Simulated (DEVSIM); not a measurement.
Device: W/Ta2O5/n-InP capacitor, at 400 K.

```csv
layer (left to right),material,thickness (nm),Nd (cm⁻³)
1,Ta2O5,4.60,-
2,InP,3900,2.6e16
```

Metal gate on the left, work function 4.6 eV. Fixed charge at the semiconductor interface 7.3e11 cm⁻² (in units of +e); interface traps 4.5e11 cm⁻² eV⁻¹, uniform in energy, neutral level at 0.7 of the gap above the valence band.

The device is made up for the run: typed textbook-type constants, with dimensions and the other settings drawn at random. Values at 300 K; Nc and Nv go as T^1.5, mobilities as T to minus their exponent, the gap by Varshni's rule with the affinity fixed.

```tsv
parameter	Ta2O5	InP
gap (eV)	4.4	1.344
affinity (eV)	3.3	4.38
permittivity	24	12.5
Nc (cm⁻³)	-	5.7e17
Nv (cm⁻³)	-	1.1e19
Varshni α (eV/K)	-	0.000363
Varshni β (K)	-	162
```

DEVSIM, 1D Poisson equation in equilibrium, Boltzmann statistics, complete ionisation; no quantum confinement or tunnelling. Metal contacts follow the ideal Schottky-Mott rule: no Fermi-level pinning, no interface dipoles.

Base results: minimum of the low-frequency capacitance (μF/cm²) 0.124; threshold voltage (band bending 2φF) (V) -0.92; flat-band voltage (V) 0.08.

Q: What follows from this one change: interface trap density 4.5e+11 → 1e+12 cm^-2 eV^-1?

A: minimum of the low-frequency capacitance 0.124 → 0.205 μF/cm²; threshold voltage (band bending 2φF) -0.92 → -0.94 V; flat-band voltage little changed (0.08 V).

Q: What follows from this one change: gate work function 4.6 → 4.3 eV?

A: minimum of the low-frequency capacitance little changed (0.124 μF/cm²); threshold voltage (band bending 2φF) -0.92 → -1.22 V; flat-band voltage 0.08 → -0.22 V.

Q: What follows from this one change: fixed charge 7.3e+11 → 6.73e+12 cm^-2?

A: minimum of the low-frequency capacitance little changed (0.124 μF/cm²); threshold voltage (band bending 2φF) -0.92 → -1.13 V; flat-band voltage 0.08 → -0.13 V.
